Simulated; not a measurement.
```
CELL_PARAMETERS angstrom
      3.19841     0.00000     0.00000
     -1.59920     2.76990     0.00000
      0.00000     0.00000    31.31868
ATOMIC_POSITIONS crystal
  Mg 0.00000 0.00000 0.00000
  Mg 0.33333 0.66667 0.08308
  Mg 0.66667 0.33333 0.16654
  Mg 0.00000 0.00000 0.25000
  Mg 0.33333 0.66667 0.33346
  Mg 0.66667 0.33333 0.41692
  Mg 0.00000 0.00000 0.50000
  Mg 0.66667 0.33333 0.58308
  Mg 0.33333 0.66667 0.66654
  Mg 0.00000 0.00000 0.75000
  Mg 0.66667 0.33333 0.83346
  Mg 0.33333 0.66667 0.91692
```

The numbers are results of PBE (plane waves to 420 eV, PAW), not measurements. Spin–orbit coupling is left out. Its k-point mesh 27×27×4, Fermi–Dirac width 0.1 eV.

### Question
This stack holds a planar fault. Which, and at what energy?

### Answer
2 × twin boundary in 3C of Mg (in a parent form that need not be the stable one), layers hccccchccccc; about -30 mJ/m² each.
